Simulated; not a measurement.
# By hand: formation energy of BP (P6₃/mmc) from the elements

This concerns the formation energy of BP (P6₃/mmc) from the elements. Reaction: B (R-3m) + P (black phosphorus) → BP (P6₃/mmc). Negative: the products are lower in energy. The value is per atom of the solid.

BP (P6₃/mmc), 4 atoms in the cell; this is a hypothetical structure built by hand, with flat layers like those of hexagonal BN, relaxed with its symmetry kept. It isn't the ordinary zinc-blende form of BP, so the value says nothing on that form's stability. Conventional cell: a = b = 3.2000 Å, c = 7.6232 Å, α = β = 90.00°, γ = 120.00°.

Method: PAW, neutral cells at 0 K with nuclei at rest, on structures from PBE+D3(BJ). The program runs with its default PAW set.

Total energies of the cells in eV, at zero smearing width. They compare only within one column; the weights balance every element.

```csv
cell,atoms,weight,PBE+D3(BJ)
BP (P6₃/mmc),4,+6,-1824.16067
B (R-3m),12,−1,-1873.46252
P (black phosphorus),4,−3,-3024.16021
```

PBE+D3(BJ): 6 × (-1824.16067) − (-1873.46252) − 3 × (-3024.16021) = 0.979 eV; dividing by 24 atoms gives 0.04 eV/atom.

What follows from the PBE+D3(BJ) value: A formula unit of BP has 2 atoms, so it forms with 0.0408 × 2 = 0.082 eV, or 7.9 kJ/mol at 96.485 kJ/mol per eV.
